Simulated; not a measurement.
The parent structure is SnTe in the rock salt structure (space group Fm-3m, No. 225).

```
SnTe
1.0
    0.00000     3.20463     3.20463
    3.20463     0.00000     3.20463
    3.20463     3.20463     0.00000
Te Sn
1 1
Direct
  0.00000   0.00000   0.00000
  0.50000   0.50000   0.50000
```

Cartesian axes are those of the cell as printed.

All numbers come from an electronic-structure code, PBE, PAW, cutoff 420 eV, no spin-orbit coupling, earlier PAW set.

One thing is altered: biaxial strain −2.20 %, plane normal [001], relaxed out of plane (Cartesian); in-plane vectors clamped, the third vector and the atoms free.

Task: How does this affect the energy relative to the base?

Result: The energy grows by 13 meV/atom.

Task: Predict the new out-of-plane strain.

Result: The out-of-plane strain comes out as +0.13 %.

Whether these cells are dynamically stable was not tested.
